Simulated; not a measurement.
## TiN, thickness series

Take TiN in the rock salt structure (space group Fm-3m, No. 225) as the base.

```
CELL_PARAMETERS angstrom
      0.00000     2.10198     2.10198
      2.10198     0.00000     2.10198
      2.10198     2.10198     0.00000
ATOMIC_POSITIONS crystal
  N  0.00000 0.00000 0.00000
  Ti 0.50000 0.50000 0.50000
```

Cartesian axes are those of the cell as printed.

Free-standing slabs (2 atom(s) a layer) normal to the z axis with 15 Å of vacuum; in-plane cell held at bulk.

Computed with PBEsol, PAW, 420 eV (no SOC).

Notes on the quantities. excess energy per area of both faces: slab less bulk energy over the cell's area: twice a surface energy; uncertain by up to 0.3 J/m²; layer's space group: with vacuum.

| case | excess energy per area of both faces | layer's space group | thickness between the outermost nuclei | shortest interatomic distance |
|---|---|---|---|---|
| base | – | – | – | 2.102 Å |
| 1 layer | – | P4/mmm (No. 123) | – | 2.102 Å |
| 2 layers | 3.2 J/m² | P4/nmm (No. 129) | 2.18 Å | 2.042 Å |
| 3 layers | 3.0 J/m² | P4/mmm (No. 123) | 4.34 Å | 1.973 Å |
| 4 layers | 3.1 J/m² | P4/nmm (No. 129) | 6.39 Å | 1.952 Å |
| 5 layers | 3.0 J/m² | P4/mmm (No. 123) | 8.53 Å | 1.989 Å |
| 6 layers | 2.9 J/m² | P4/nmm (No. 129) | 10.61 Å | 1.965 Å |
| 7 layers | 3.1 J/m² | P4/mmm (No. 123) | 12.72 Å | 1.978 Å |

Slab and bulk use different k-meshes, which limits the precision of the excess energy. No phonon test of stability was made. All final runs are without spin polarisation. An odd electron count without spin: TiN.
